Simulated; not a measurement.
Bader charge (e) of the atoms of the slab's upper half, from the top down, for a constructed model of the (110) surface of bcc Mo, a cell of two sites (a+b, b-a) surface alloy, Ag on one Mo site of the top plane (bottom of the slab: a bare face, its two planes held).

Calculation: PBE (plane waves to 420 eV, PAW).

Set-up: 12 atoms, 11.1 Å thick at the start with caps and adatoms (thin: gaps and levels are the slab's own); mesh 12x9x1; 0.1 eV smearing; dipole correction on; 4 atoms held, the rest relaxed; symmetry of the start imposed; no spin, no spin-orbit, no U. It is one candidate, not shown to be the stable structure of the face.

| atom | depth (Å) | Bader charge (e) |
|---|---|---|
| Ag11 | 0.00 | -0.37 |
| Mo12 | 0.69 | 0.16 |
| Mo9 | 2.58 | 0.15 |
| Mo10 | 2.64 | 0.02 |
| Mo7 | 4.83 | 0.03 |
| Mo8 | 4.86 | 0.01 |
